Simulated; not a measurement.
For BAs (zinc blende, F-43m) at 825 K, quasi-harmonic lattice dynamics with DFT at the LDA level gives a volume expansion coefficient α_V = 19.49 × 10⁻⁶ K⁻¹, an isothermal bulk modulus B_T = 136.9 GPa, a molar volume V_m = 16.244 cm³/mol and C_V = 47.01 J/(mol K). Dynamical quadrupoles are not included, which affects long acoustic waves in this non-centrosymmetric crystal.

### Question
Work out the Grüneisen parameter, C_P and the adiabatic bulk modulus.

### Answer
γ = α_V B_T V_m / C_V = 0.92. C_P − C_V = α_V² B_T V_m T = 0.70 J/(mol K), so C_P = 47.70 J/(mol K). B_S = B_T C_P/C_V = B_T (1 + α_V γ T) = 138.9 GPa.
